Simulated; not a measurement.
# Zn(S,Se): Zn$_{16}$S$_{3}$Se$_{13}$

A 32-atom cell of Zn(S,Se) started in the zinc blende structure, site fractions S 0.188, Se 0.812, short-range order -0.09 in the first shell of the mixed sites (0 is random, a negative value favours unlike neighbours), space group Fmm2 at the end, an ordered arrangement that its symmetry holds.

The mixing enthalpy is taken against the end members in the zinc blende type, relaxed in the same cell and mesh.

Method: PBE (plane waves to 420 eV, PAW). Scalar-relativistic, without spin–orbit coupling; PBE gaps are too small against experiment. Its k-point mesh 3×3×3, Fermi–Dirac width 0.01 eV.

volume per atom: 22.89 Å³
Se–Zn bonds: 2.478 Å on average, from 2.470 to 2.491 (52)
S–Zn bonds: 2.379 Å on average, from 2.368 to 2.391 (12)
mixing enthalpy per site of the mixed sublattice: 10 meV
departure of the mean lattice parameter from Vegard's line: under 0.15 %, inside the noise of the relaxations
PBE gap over the mesh and listed points off it: 1.25 eV

```yaml
crystal:
  lattice:
    - [-5.67833, 5.67709, 5.67833]
    - [5.68054, -5.67709, 5.68054]
    - [5.67833, 5.67709, -5.67833]
  atoms:
    - { symbol: Zn, position: [0.00847, 0.25906, 0.75886] }
    - { symbol: Zn, position: [0.99022, 0.50000, 0.50020] }
    - { symbol: Zn, position: [0.99867, 0.74989, 0.24867] }
    - { symbol: Zn, position: [0.25129, 0.99945, 0.75196] }
    - { symbol: Zn, position: [0.00251, 0.00055, 0.00184] }
    - { symbol: Zn, position: [0.25872, 0.26064, 0.50872] }
    - { symbol: Zn, position: [0.25020, 0.50000, 0.24022] }
    - { symbol: Zn, position: [0.49808, 0.73936, 0.74808] }
    - { symbol: Zn, position: [0.24941, 0.74094, 0.99981] }
    - { symbol: Zn, position: [0.50196, 0.99945, 0.50129] }
    - { symbol: Zn, position: [0.50886, 0.25906, 0.25847] }
    - { symbol: Zn, position: [0.74034, 0.50000, 0.74158] }
    - { symbol: Zn, position: [0.49158, 0.50000, 0.99034] }
    - { symbol: Zn, position: [0.74981, 0.74094, 0.49941] }
    - { symbol: Zn, position: [0.75184, 0.00055, 0.25251] }
    - { symbol: Zn, position: [0.74878, 0.25011, 0.99878] }
    - { symbol: S, position: [0.25154, 0.50000, 0.99867] }
    - { symbol: Se, position: [0.24874, 0.74610, 0.74985] }
    - { symbol: Se, position: [0.25114, 0.00271, 0.50114] }
    - { symbol: Se, position: [0.49993, 0.25416, 0.00161] }
    - { symbol: Se, position: [0.25374, 0.25390, 0.25263] }
    - { symbol: S, position: [0.50017, 0.50000, 0.75017] }
    - { symbol: Se, position: [0.49985, 0.74610, 0.49874] }
    - { symbol: Se, position: [0.74843, 0.99729, 0.99843] }
    - { symbol: Se, position: [0.49952, 0.00000, 0.24952] }
    - { symbol: Se, position: [0.75161, 0.25416, 0.74993] }
    - { symbol: S, position: [0.74867, 0.50000, 0.50154] }
    - { symbol: Se, position: [0.99745, 0.74584, 0.99576] }
    - { symbol: Se, position: [0.74576, 0.74584, 0.24745] }
    - { symbol: Se, position: [0.99952, 0.00000, 0.74952] }
    - { symbol: Se, position: [0.00263, 0.25390, 0.50374] }
    - { symbol: Se, position: [0.00057, 0.50000, 0.25057] }
```
